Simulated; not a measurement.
How far PBE and PBEsol part for Mg2Sn, strain tensor (xx, yy, zz, yz, xz, xy) = (−0.96, +0.61, −0.24, −0.97, −0.21, +1.47) %

Base system: Mg2Sn (space group Fm-3m, No. 225; a = 6.818 Å; relaxed with 0.1 eV smearing). Axes: x, y, z lie along the cube axes.

(Cell as relaxed with PBE.)

Levels (PAW): PBE (420 eV, spin-orbit coupling left out); PBEsol (420 eV, no spin-orbit coupling).

Each level relaxes its own structure.

```tsv
base	PBE	PBEsol
volume per atom	26.41 Å³	25.60 Å³
lattice parameter a	6.818 Å	6.747 Å
band gap	zero	zero
```

One thing is altered: the symmetric strain tensor [-0.0096 0.0147 -0.0021; 0.0147 0.0061 -0.0097; -0.0021 -0.0097 -0.0024]; the atoms relax in the strained cell.

```json
[
 {"quantity": "shortest interatomic distance", "PBE": "2.919 Å", "PBEsol": "2.889 Å"},
 {"quantity": "largest internal atomic displacement", "PBE": "0.021 Å", "PBEsol": "0.021 Å"},
 {"quantity": "energy relative to the base (free energy F)", "PBE": "+3.6 meV/atom", "PBEsol": "+3.7 meV/atom"}
]
```

PBE's shortest interatomic distance lies 0.030 Å above PBEsol's (1.0 %); the two agree on the largest internal atomic displacement. Neither level is exact; PBEsol is the comparison here, not a measurement.

Whether these cells are dynamically stable was not tested.
